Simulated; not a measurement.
Starting structure for W on the (0001) surface of 4H silicon carbide (H on every top atom; a constructed slab, bottom: 1 H on 1 bottom sites), one in a cell of 33 Å², started at the site 'hollow H-H-H over C at depth 2.1 Å'.

Host crystal: 4H silicon carbide, with a band gap (PBE, scalar-relativistic without spin-orbit coupling).

```
CELL_PARAMETERS angstrom
      6.18818     0.00000     0.00000
     -3.09409     5.35912     0.00000
      0.00000     0.00000    30.00000
ATOMIC_POSITIONS crystal
  C  0.00000 0.00000 0.35699
  C  0.00000 0.50000 0.35699
  C  0.50000 0.00000 0.35699
  C  0.50000 0.50000 0.35699
  Si 0.33333 0.16667 0.37813
  Si 0.33333 0.66667 0.37813
  Si 0.83333 0.16667 0.37813
  Si 0.83333 0.66667 0.37813
  C  0.33333 0.16667 0.44144
  C  0.33333 0.66667 0.44144
  C  0.83333 0.16667 0.44144
  C  0.83333 0.66667 0.44144
  Si 0.00000 0.00000 0.46251
  Si 0.00000 0.50000 0.46251
  Si 0.50000 0.00000 0.46251
  Si 0.50000 0.50000 0.46251
  C  0.00000 0.00000 0.52569
  C  0.00000 0.50000 0.52569
  C  0.50000 0.00000 0.52569
  C  0.50000 0.50000 0.52569
  Si 0.16667 0.33333 0.54695
  Si 0.16667 0.83333 0.54695
  Si 0.66667 0.33333 0.54695
  Si 0.66667 0.83333 0.54695
  C  0.16667 0.33333 0.61039
  C  0.16667 0.83333 0.61039
  C  0.66667 0.33333 0.61039
  C  0.66667 0.83333 0.61039
  Si 0.00000 0.00000 0.63099
  Si 0.00000 0.50000 0.63099
  Si 0.50000 0.00000 0.63099
  Si 0.50000 0.50000 0.63099
  H  0.00000 0.00000 0.32024
  H  0.00000 0.50000 0.32024
  H  0.50000 0.00000 0.32024
  H  0.50000 0.50000 0.32024
  H  0.00000 0.00000 0.68097
  H  0.00000 0.50000 0.68097
  H  0.50000 0.00000 0.68097
  H  0.50000 0.50000 0.68097
  W  0.16667 0.33333 0.70963
```

Method: PBE (plane waves to 420 eV, PAW).

Set-up: 41 atoms, 10.8 Å thick at the start with caps and adatoms under the adsorbate (thin: gaps and levels are the slab's own); mesh 4x4x1; 0.01 eV smearing; dipole correction on; 20 atoms held, the rest relaxed; start symmetry kept, larger cells not searched; spin-polarised, no spin-orbit, no U, no dispersion correction. Held atoms (counted from 1): 1, 2, 3, 4, 5, 6, 7, 8, 9, 10, 11, 12, 13, 14, 15, 16, 33, 34, 35, 36.

### Question
Which atoms move most when this structure relaxes, how far, and what energy is gained?

### Answer
the energy falls by 0.18 eV. The run ends with a moment of 6.0 μB a cell. At the end the nearest neighbours of W are 3 H, each already bound to Si and too far off for a normal W–H bond. In PBE this state lies 0.06 eV over the lowest of the starts that converged ('bridge H-H (span 3.1 Å)'). Moves over a fifth of the largest (Å, atoms counted from 1):

```tsv
atom	Δx	Δy	Δz
W41	0.00	0.00	0.33
```

Path of the relaxation:

```json
[
 {"step": "1", "E − E_final (eV)": "0.179"},
 {"step": "2", "E − E_final (eV)": "0.014"},
 {"step": "3", "E − E_final (eV)": "0.004"},
 {"step": "4", "E − E_final (eV)": "0.000"}
]
```
